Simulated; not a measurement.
**CdSiP2, carrier doping**

Start from CdSiP$_{2}$ in the chalcopyrite structure (space group I-42d, No. 122).

```yaml
crystal:
  lattice:
    - [-2.82205, 2.82205, 5.24998]
    - [2.82205, -2.82205, 5.24998]
    - [2.82205, 2.82205, -5.24998]
  atoms:
    - { symbol: Cd, position: [0.75000, 0.25000, 0.50000] }
    - { symbol: Cd, position: [0.00000, 0.00000, 0.00000] }
    - { symbol: Si, position: [0.25000, 0.75000, 0.50000] }
    - { symbol: Si, position: [0.50000, 0.50000, 0.00000] }
    - { symbol: P, position: [0.16768, 0.12500, 0.54268] }
    - { symbol: P, position: [0.58232, 0.62500, 0.45732] }
    - { symbol: P, position: [0.37500, 0.83232, 0.95732] }
    - { symbol: P, position: [0.87500, 0.41768, 0.04268] }
```

Carriers are added with a uniform background, and the atoms are relaxed again at fixed cell; the Fermi–Dirac width is that of 300 K.

Level of theory: PBEsol (plane waves to 420 eV, PAW, no spin-orbit coupling).

Notes on the quantities. Fermi level from band edge: Fermi level relative to the doped band's edge (positive inside the band; to 0.05 eV).

```
change                    gap between the host's bands  Fermi level from band edge
------------------------  ----------------------------  --------------------------
undoped                                        1.24 eV                           –
electrons 2.0×10^21 cm⁻³                       1.22 eV                           …
electrons 3.0×10^21 cm⁻³                       1.20 eV                           …
electrons 1.0×10^22 cm⁻³                       1.12 eV                    +1.05 eV
holes 2.0×10^21 cm⁻³                           1.28 eV                    +0.30 eV
holes 3.0×10^21 cm⁻³                           1.31 eV                    +0.35 eV
holes 1.0×10^22 cm⁻³                           1.47 eV                           …
```

Q: Complete the table.

A: 
- electrons 2.0×10^21 cm⁻³, Fermi level from band edge: +0.60 eV
- electrons 3.0×10^21 cm⁻³, Fermi level from band edge: +0.70 eV
- holes 1.0×10^22 cm⁻³, Fermi level from band edge: +0.55 eV

Charged cell with a jellium background: band edges are those of the host's band count, energies are not comparable with the neutral cell, and many-body gap narrowing is missing. No phonon test of stability was made.

The program is a code for electronic structure.
